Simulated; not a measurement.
**Short convergence ladders for a (100) slab of NiTe (cut from a parent of space group no. 194; 12 atoms in the cell)**

```xyz
12
Lattice="3.9704 0.0000 0.0000 0.0000 5.2671 0.0000 0.0000 0.0000 23.1692" Properties=species:S:1:pos:R:3 pbc="T T T"
Ni     1.9852     0.0000     8.1462
Ni     1.9852     2.6335     8.1462
Te     0.0000     1.3168     9.2923
Te     0.0000     3.9503     7.0000
Ni     0.0000     0.0000    11.5846
Ni     0.0000     2.6335    11.5846
Te     1.9852     1.3168    12.7308
Te     1.9852     3.9503    10.4385
Ni     1.9852     0.0000    15.0231
Ni     1.9852     2.6335    15.0231
Te     0.0000     1.3168    16.1692
Te     0.0000     3.9503    13.8769
```

Base method: LDA (PW92), default PAW files made with PBE (plane waves).

Base settings: basis.ecutwfc = 30.9 Ry; kpoints.mp_grid.grid = 4 3 1; hamiltonian.xc = lda; hamiltonian.pseudopotentials = {kind: paw} (the program's default PAW files); scf.occupations.method = gaussian; scf.occupations.width = 0.0073 Ry.

The count of work is k-points × plane waves × bands × iterations; it is no time. Core times come from one kind of shared machine, to one figure; runs under 30 s give none.

**The vacuum**

The mesh stays at the base's, so the ladder's end is converged at best in this setting alone.

Only quantities that move along the ladder and can be compared are tabulated.

| vacuum between outermost atoms (Å) | free energy less the last step's (meV/atom) | largest difference of a force vector from the last step's (eV/Å) | count of work / last |
|---|---|---|---|
| 3.0 | -16.23 | 0.084 | 0.28 |
| 4.0 | -4.81 | 0.046 | 0.34 |
| 5.0 | -0.94 | 0.015 | 0.33 |
| 6.0 | -0.12 | 0.005 | 0.35 |
| 7.0 | 0.01 | 0.001 | 0.38 |
| 8.0 | 0.01 | 0.001 | 0.40 |
| 10.0 | 0.00 | 0.000 | 0.45 |
| 12.0 | 0.01 | 0.000 | 0.49 |
| 14.0 | 0.01 | 0.000 | 0.54 |
| 17.0 | 0.00 | 0.000 | 0.61 |
| 20.0 | 0.00 | 0.000 | 0.75 |
| 25.0 | 0.01 | 0.000 | 0.87 |
| 30.0 | 0.00 | 0.000 | 1.0 |

Smallest vacuum between outermost atoms (Å) that holds the forces within 0.01 eV/Å of the last step, with all finer ones: 6.0, at 0.35 of the last step's count of work; the step before is off by 0.015 eV/Å.

Smallest vacuum between outermost atoms (Å) that holds the free energy within 0.5 meV/atom of the last step, with all finer ones: 6.0, at 0.35 of the last step's count of work; the step before is off by 0.94 meV/atom.

**The k-point mesh**

Only quantities that move along the ladder and can be compared are tabulated.

```csv
kpoints.mp_grid.grid,free energy less the last step's (meV/atom),largest difference of a force vector from the last step's (eV/Å),count of work / last,core time / last (rough)
2 1 1,-21.37,1.019,0.020,–
2 2 1,57.05,0.195,0.040,–
3 2 1,6.77,0.240,0.033,–
3 3 1,-6.85,0.180,0.037,–
4 3 1,-4.20,0.091,0.055,–
5 4 1,-0.14,0.050,0.083,–
6 5 1,2.95,0.031,0.099,–
7 6 1,1.53,0.019,0.15,0.1
8 6 1,-0.88,0.034,0.18,0.2
10 7 1,0.57,0.009,0.22,0.2
11 9 1,0.10,0.014,0.25,0.2
13 10 1,0.01,0.004,0.35,0.3
16 12 1,-0.03,0.003,0.52,0.4
18 14 1,0.02,0.004,0.81,0.8
21 16 1,0.00,0.000,1.0,1
```

Coarsest kpoints.mp_grid.grid that holds the forces within 0.01 eV/Å of the last step, with all finer ones: 13 10 1, at 0.35 of the last step's count of work and about 0.3 of the last step's time; the step before is off by 0.014 eV/Å.

Coarsest kpoints.mp_grid.grid that holds the free energy within 2 meV/atom of the last step, with all finer ones: 7 6 1, at 0.15 of the last step's count of work and about 0.1 of the last step's time; the step before is off by 3.0 meV/atom.

**The plane-wave cutoff**

The mesh stays at the base's, so the ladder's end is converged at best in this setting alone.

Only quantities that move along the ladder and can be compared are tabulated.

```tsv
basis.ecutwfc	free energy less the last step's (meV/atom)	largest difference of a force vector from the last step's (eV/Å)	count of work / last
15.4 Ry	7786.84	0.255	0.14
18.4 Ry	1581.08	0.067	0.18
21.7 Ry	216.17	0.046	0.23
26.1 Ry	10.94	0.003	0.27
30.9 Ry	2.63	0.001	0.35
37.1 Ry	1.26	0.001	0.46
46.3 Ry	0.50	0.000	0.71
61.7 Ry	0.00	0.000	1.0
```

Coarsest basis.ecutwfc that holds the free energy within 5 meV/atom of the last step, with all finer ones: 30.9 Ry, at 0.35 of the last step's count of work; the step before is off by 11 meV/atom.

Coarsest basis.ecutwfc that holds the forces within 0.01 eV/Å of the last step, with all finer ones: 26.1 Ry, at 0.27 of the last step's count of work; the step before is off by 0.046 eV/Å.

On the base run: the starting cell comes from a database of computed structures (which also holds hypothetical and non-ambient phases and stackings), without a prior relaxation at this level. The slab is cut from that crystal, and its faces are unrelaxed. Its lattice was rescaled by up to half a per cent. Spin polarisation is off, so a magnetic state, if there is one, cannot be reached. Without a gap this mesh is coarse (it stands for a supercell whose shortest in-plane vector is 16 Å).

Keys are those of the program.
